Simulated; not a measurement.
Band offset of CdS/MgSe (0001) on CdS by the potential line-up, from a (0001) superlattice of 9 layers of CdS and 5 of MgSe (both in the wurtzite type), in-plane lattice that of CdS; the cell holds Cd9S9Mg5Se5 (MgSe held in this type, which need not be the stable form). Offsets are the edge of MgSe less that of CdS.

Levels used, each named beside its values: PBE (plane waves to 420 eV, PAW); HSE06 (plane waves to 420 eV, PAW). Geometries and values that name no level are of the first. No spin–orbit coupling; PBE gaps are too small against experiment. Its k-point mesh 9×9×1, Fermi–Dirac width 0.01 eV. HSE06 ran on meshes of its own (6×6×3); its edges and gaps are taken over the mesh and over extra points off it, mostly where PBE has its edges.

```csv
quantity (eV),CdS,MgSe
valence edge over the bulk's mean potential (HSE06),0.252,-0.267
conduction edge over the same (HSE06),2.374,3.330
```

In the superlattice the mean electrostatic potential energy in MgSe lies +0.381 eV against that in CdS (PBE). Wurtzite layers along (0001) are polar: built-in fields run through them and the two interfaces are unlike, so this line-up of layer means gives an average offset over both interfaces, not the band step at either one.

Q: Work out the offsets.

A: Valence: -0.267 − (0.252) + (+0.381) = -0.138 eV. Conduction: 3.330 − (2.374) + (+0.381) = +1.337 eV.
